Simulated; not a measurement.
Reference: AlSb (F-43m), r2SCAN with spin-orbit coupling, rigid bands (plane waves, PAW); axes and stresses refer to this cell.

```
CELL_PARAMETERS angstrom
      0.00000     3.08868     3.08868
      3.08868     0.00000     3.08868
      3.08868     3.08868     0.00000
ATOMIC_POSITIONS crystal
  Al 0.00000 0.00000 0.00000
  Sb 0.75000 0.75000 0.75000
```

The Seebeck coefficient, p-type 1e19 cm⁻³ comes out as 241 μV/K. The band gap is 1.30 eV. The electron conductivity mass comes out as 0.35 mₑ.

Problem. After one change the values are Seebeck coefficient, p-type 1e19 cm⁻³ 236 μV/K; band gap 1.06 eV; electron conductivity mass 0.34 mₑ. Name the change that produced these shifts.
(A) hydrostatic pressure -2 GPa
(B) hydrostatic pressure 2 GPa
(C) hydrostatic pressure 10 GPa

Solution. C, hydrostatic pressure 10 GPa

Masses are for dilute carriers at 300 K, harmonic means over directions unless an axis is named. Seebeck coefficients are for the stated density at 300 K, with one relaxation time for all states and whether or not that doping can be reached. Stresses and pressures are the targets of the relaxation.  The structure type is held under load, also where the real crystal would transform.
